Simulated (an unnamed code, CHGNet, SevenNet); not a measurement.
## CaMg2Bi2 (P-3m1, No. 164, 5 atoms in the cell; start mp-29208): properties by level of theory

```csv
level (code),lattice parameter a (Å),c axis length (Å),formation enthalpy (eV/atom)
CHGNet 0.3.0,4.764,7.859,-0.510
SevenNet-0,(withheld),7.736,-0.527
SevenNet-l3i5,(withheld),7.734,(withheld)
PBEsol (unnamed code),4.735,(withheld),-0.576
```

Problem. Some entries are withheld; supply them.

Solution. 
- SevenNet-0, lattice parameter a (Å): 4.808
- SevenNet-l3i5, lattice parameter a (Å): 4.796
- SevenNet-l3i5, formation enthalpy (eV/atom): -0.521
- PBEsol (unnamed code), c axis length (Å): 7.599

Caveats: the relaxation could not lower the start's symmetry, so the cell can be a saddle point above a distorted one (CHGNet 0.3.0, SevenNet-0, SevenNet-l3i5, PBEsol). The unnamed code's density-functional and Hartree–Fock values are scalar-relativistic unless marked +SOC, with PAW data made under PBE.

Static lattice: no zero-point or thermal effects.

A start named mp-… is a Materials Project structure, which need not be a measured phase.
